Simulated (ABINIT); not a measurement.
A self-consistent single point of Li2CN2 (I4/mmm, 5 atoms in the cell) with ABINIT.

Method of the run: LDA (PW92), PAW (JTH v2.0 LDA PAW) (plane waves; ABINIT).

```
Li2CN2
1.0
   -1.81801     1.81801     4.35220
    1.81801    -1.81801     4.35220
    1.81801     1.81801    -4.35220
Li C N
2 1 2
Cartesian
  1.81801   0.00000   2.17610
  0.00000   1.81800   2.17610
  0.00000   0.00000   0.00000
  0.00000   0.00000   1.22976
  0.00000   0.00000   7.47464
```

Reference input (self-consistent single point, DFT, LDA (PW92), plane waves, PAW (JTH v2.0 LDA PAW)): pseudos = [Li.LDA_PW-JTH.xml, C.LDA_PW-JTH.xml, N.LDA_PW-JTH.xml]; ecut = 26 Ha; pawecutdg = 52 Ha; pawxcdev = 0; occopt = 1; ngkpt = 7 7 7; nshiftk = 1; shiftk = 0 0 0; potentials = JTH v2.0 LDA PAW; nband = 12; kptopt = 1; nstep = 100. This run's input differs from it in these lines:

```diff
@@ -18,4 +18,4 @@
          0.8587200000    0.8587200000    0.0000000000
-ecut 26 Ha
-pawecutdg 52 Ha
+ecut 10 Ha
+pawecutdg 20 Ha
 pawovlp -1
```

Log, with long lists cut:

```
--- !BeginCycle
solver: {iscf: 17, nstep: 100, nline: 4, wfoptalg: 10, }
tolerances: {tolvrs: 1.00E-10, }
...

     iter   Etot(hartree)      deltaE(h)  residm     nres2
 ETOT  1  -40.397181573668    -4.040E+01 6.344E-01 1.707E+01
 ETOT  2  -40.455898254292    -5.872E-02 1.220E-02 4.010E+00
 ETOT  3  -40.444862467966     1.104E-02 1.788E-03 4.234E-01
 ETOT  4  -40.441898530331     2.964E-03 1.671E-03 4.126E-02
 ETOT  5  -40.441895752044     2.778E-06 9.752E-04 1.258E-02
   [... 3 lines left out ...]
 ETOT  9  -40.441960681510    -4.848E-08 1.783E-04 7.827E-08
 ETOT 10  -40.441960685797    -4.287E-09 1.148E-04 1.002E-08
 ETOT 11  -40.441960685977    -1.791E-10 9.168E-05 4.279E-10
 ETOT 12  -40.441960685981    -4.277E-12 9.574E-05 3.081E-11
 At SCF step   12       nres2   =  3.08E-11 < tolvrs=  1.00E-10 =>converged.

 Cartesian components of stress tensor (hartree/bohr^3)
  sigma(1 1)=  2.12638572E-03  sigma(3 2)=  0.00000000E+00
  sigma(2 2)=  2.12638572E-03  sigma(3 1)=  0.00000000E+00
  sigma(3 3)=  1.97598967E-03  sigma(2 1)=  0.00000000E+00

 ----iterations are completed or convergence reached----

 reduced coordinates (array xred) for    5 atoms
       0.250000000000      0.750000000000      0.500000000000
       0.750000000000      0.250000000000      0.500000000000
       0.000000000000      0.000000000000      0.000000000000
       0.141280000000      0.141280000000      0.000000000000
       0.858720000000      0.858720000000      0.000000000000
 cartesian forces (eV/Angstrom) at end:
    1     -0.00000000000000     0.00000000000000     0.00000000000000
   [... lines left out ...]
 Fermi (or HOMO) energy (hartree) =   0.01399   Average Vxc (hartree)=  -0.32582
 Fermi (or HOMO) energy (eV) =   0.38081   Average Vxc (eV)=  -8.86590
   [... lines left out ...]
local_psp           : -3.71536045769085E+01
total_energy        : -4.04419597004994E+01
total_energy_eV     : -1.10048168946094E+03
...

-Cartesian components of stress tensor (GPa)         [Pressure= -6.1085E+01 GPa]
- sigma(1 1)=  6.25604173E+01  sigma(3 2)=  0.00000000E+00
- sigma(2 2)=  6.25604173E+01  sigma(3 1)=  0.00000000E+00
- sigma(3 3)=  5.81356134E+01  sigma(2 1)=  0.00000000E+00

 Calculation completed.
```

The run converged in 12 iterations. Against the reference run the free energy rises by 1.85 eV/atom, the pressure goes from -2.50 to -61.09 GPa, the largest force goes from 0.159 to 1.399 eV/Å and the gap on the mesh goes from 3.443 to 3.262 eV.

The starting cell comes from a database of computed structures (which also holds hypothetical and non-ambient phases and stackings), without a prior relaxation at this level. The largest force of 1.399 eV/Å comes mostly from the lowered cutoff, not from the geometry, which gives 0.159 eV/Å at the reference cutoff. The pressure, too, carries the error of an incomplete plane-wave basis.
